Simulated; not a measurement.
NiSi under a change: pressure 3 GPa

Start from NiSi (space group Pmmn, No. 59; a = 2.958 Å, b = 3.268 Å, c = 4.676 Å; non-magnetic; a cell from a computed database, its experimental status unchecked).

It is then changed as follows: cell and atoms relaxed at a pressure of 3 GPa.

Calculations: PBEsol (plane waves to 420 eV, PAW, no spin-orbit coupling). k-mesh 16×14×10 (Γ-centred); smearing 0.05 eV (Fermi–Dirac).

The volume per atom drops by 0.18 Å³, from 11.30 Å³ to 11.12 Å³ and the shortest interatomic distance falls by 0.006 Å to 2.328 Å. The band gap remains zero.

Final structure:

```xyz
4
Lattice="2.9172 0.0000 0.0000 0.0000 3.2676 0.0000 0.0000 0.0000 4.6648" Properties=species:S:1:pos:R:3 pbc="T T T"
Si     0.0000     0.0000     0.7347
Si     1.4586     1.6338     3.9302
Ni     0.0000     0.0000     3.0626
Ni     1.4586     1.6338     1.6022
```

Load acts through the strain it causes; cell and atoms are relaxed under it. Whether these cells are dynamically stable was not tested. Starting moments died away, wholly or in part, for the base; another magnetic solution may exist. All final runs are without spin polarisation.

The program is a first-principles code.
